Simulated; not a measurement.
Base system: TlBiS₂ (space group R-3m, No. 166).

```yaml
crystal:
  lattice:
    - [2.07859, 1.20008, 7.44473]
    - [-2.07859, 1.20008, 7.44473]
    - [0.00000, -2.40015, 7.44473]
  atoms:
    - { symbol: Tl, position: [0.50000, 0.50000, 0.50000] }
    - { symbol: Bi, position: [0.00000, 0.00000, 0.00000] }
    - { symbol: S, position: [0.26316, 0.26316, 0.26316] }
    - { symbol: S, position: [0.73684, 0.73684, 0.73684] }
```

Cartesian axes are those of the cell as printed.

Level of theory: PBE (PAW, no SOC).

Perturbation: uniaxial strain ε_zz = +3.00 %, all other strain components held at zero, atoms relaxed at fixed cell.

Q: Predict the stress tensor and what it implies for the stiffness.

A: Stress of the strained cell less that of the base (GPa, compression positive):
```
  -0.73    0.00    0.00
   0.00   -0.73    0.00
   0.00    0.00   -1.64
```

Then −Δσ_ii/ε with ε = 0.0300 gives secant stiffness values (nonlinear terms included at this strain): C33 ≈ 55 GPa, C13 ≈ 24 GPa and C23 ≈ 24 GPa.

As a check, the harmonic strain energy −½ V₀ Δσ:ε is 4.3 meV/atom; the computed energy rise is 4.3 meV/atom.

No phonon test of stability was made.
